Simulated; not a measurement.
Hf: element substitutions

Take Hf in the hcp (Mg type) structure (space group P6_3/mmc, No. 194; a = 3.198 Å, c = 5.047 Å) as the base.

Each row replaces one element on all its sites; cell and atoms are relaxed.

Calculations: r2SCAN, no spin-orbit coupling.

Candidates:
(a) Hf → Ti
(b) Hf → Ta
(c) Hf → Ca
(d) Hf → V

Base values:

* **Volume per atom**: 22.35 Å³

Task: Order them by volume per atom, highest first.

Result: (c) Hf → Ca (43.41 Å³), (b) Hf → Ta (18.48 Å³), (a) Hf → Ti (17.30 Å³), (d) Hf → V (13.64 Å³)

Whether these cells are dynamically stable was not tested. For Ta and V in this form, whether it has been made was not checked. Starting moments died away, wholly or in part, for Hf → V; another magnetic solution may exist. The final runs are not spin-polarised. This is not the structure that Ta has at room temperature and ambient pressure. This is not the structure that Ca has at room temperature and ambient pressure. This is not the structure that V has at room temperature and ambient pressure.
